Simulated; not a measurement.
```
CELL_PARAMETERS angstrom
      5.51347    -0.01134     0.00339
     -0.01949     9.49679     0.02457
      0.00654     0.02628     9.97915
ATOMIC_POSITIONS crystal
  In 0.69835 0.14806 0.19037
  In 0.30173 0.84193 0.69460
  In 0.80508 0.62637 0.70222
  In 0.21392 0.36625 0.19974
  In 0.68003 0.83134 0.01120
  In 0.31158 0.16424 0.52039
  In 0.81505 0.33600 0.51215
  Ga 0.18549 0.66030 0.01693
  In 0.18309 0.03650 0.99901
  In 0.81328 0.97002 0.50903
  Ga 0.31657 0.52808 0.50410
  Ga 0.69358 0.47298 0.99726
  In 0.68474 0.17133 0.79134
  In 0.30707 0.83760 0.29131
  In 0.80809 0.64635 0.28936
  Ga 0.20272 0.37013 0.80781
  O  0.97836 0.51874 0.12836
  O  0.05741 0.47346 0.64686
  O  0.51377 0.01499 0.64953
  O  0.47188 0.98292 0.13737
  O  0.32237 0.83045 0.90711
  O  0.65015 0.16049 0.39965
  O  0.17168 0.35352 0.41017
  O  0.84738 0.64779 0.91225
  O  0.02113 0.80578 0.13206
  O  0.96169 0.16388 0.62879
  O  0.48434 0.32559 0.64843
  O  0.49338 0.67267 0.13460
  O  0.45447 0.65174 0.63988
  O  0.56513 0.34639 0.13322
  O  0.06231 0.17001 0.15891
  O  0.93870 0.82575 0.66101
  O  0.33154 0.19792 0.87794
  O  0.65711 0.82767 0.37455
  O  0.15064 0.65532 0.39076
  O  0.86885 0.35188 0.87844
  O  0.63042 0.50152 0.42086
  O  0.35960 0.50760 0.92019
  O  0.82428 0.02065 0.93112
  O  0.16303 0.98580 0.42551
```

The mixing enthalpy is taken against the end members in the kappa-alumina type (which need not be the stable form of every end member), relaxed in the same cell and mesh.

Values marked by level come from PBE (plane waves to 420 eV, PAW); PBE with spin-orbit coupling (plane waves to 420 eV, PAW). Geometries and values that name no level are of the first. Values not marked SOC have no spin–orbit coupling; PBE gaps are too small against experiment. Its k-point mesh 5×3×3, Fermi–Dirac width 0.01 eV.

Question: Give the composition and order of this alloy cell, and its volume, bond lengths, mixing enthalpy and gap.

Answer: A 40-atom cell of (Ga,In)2O3 started in the kappa-alumina structure, site fractions Ga 0.250, In 0.750, short-range order 0.00 among the nearest mixed sites of the first mixed sublattice (0 is random, a negative value favours unlike neighbours), space group P1 at the end.
* **volume per atom**: 13.06 Å³
* **In–O bonds (within 1.22 times the sum of covalent radii)**: 2.175 Å on average, from 2.035 to 2.468 (63)
* **Ga–O bonds (within 1.22 times the sum of covalent radii)**: 2.022 Å on average, from 1.890 to 2.264 (21)
* **mixing enthalpy per site of the mixed sublattice**: 79 meV
* **departure of the mean lattice parameter from Vegard's line**: -0.2 %
* **PBE gap over the mesh and listed points off it**: 0.89 eV
* **PBE+SOC gap over the mesh and listed points off it**: 0.89 eV
